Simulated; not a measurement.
The starting structures come from a database of crystals and need not be the phases stable at ambient conditions.

 Where the default PAW files enter, the runs use the earlier of the program's two default sets.

Input:

```yaml
crystal:
  lattice:
    - [3.99359, 0.00000, 0.00000]
    - [0.00000, 6.58611, 0.00000]
    - [1.99680, 0.00000, 3.45855]
  atoms:
    - { symbol: Ga, position: [0.33333, 0.00002, 0.33333] }
    - { symbol: Ga, position: [0.66667, 0.50002, 0.66667] }
    - { symbol: As, position: [0.33333, 0.62598, 0.33333] }
    - { symbol: As, position: [0.66667, 0.12598, 0.66667] }
```

Space group of this cell: P6_3mc, wurtzite. The cell is taken as given.

The numbers are results of r2SCAN (plane waves, PAW), not measurements.

The current runs along the normal of the first two printed vectors; no spin-orbit coupling. Scaled by the factor s: the length along the current (ions clamped). Meshes 10×6×10 and 8×6 across the current in all rows.

```csv
s,mean pressure (GPa),slowest mid-gap decay constant κ (1/Å)
0.97,2.4,?
1.00,0.0,0.058
1.03,-1.9,0.049
```

Q: Take the slope of the slowest mid-gap decay constant κ against ln s from the two given rows, extrapolate to s = 0.97, and say what the run there gives.

A: Slope = (0.049 − 0.058) / ln 1.03 = -0.304 1/Å. The line gives 0.058 + (-0.304) × ln 0.97 = 0.067 1/Å. The run gives 0.069 1/Å, close to the line: the small excess is comparable to the rounding of the printed values.
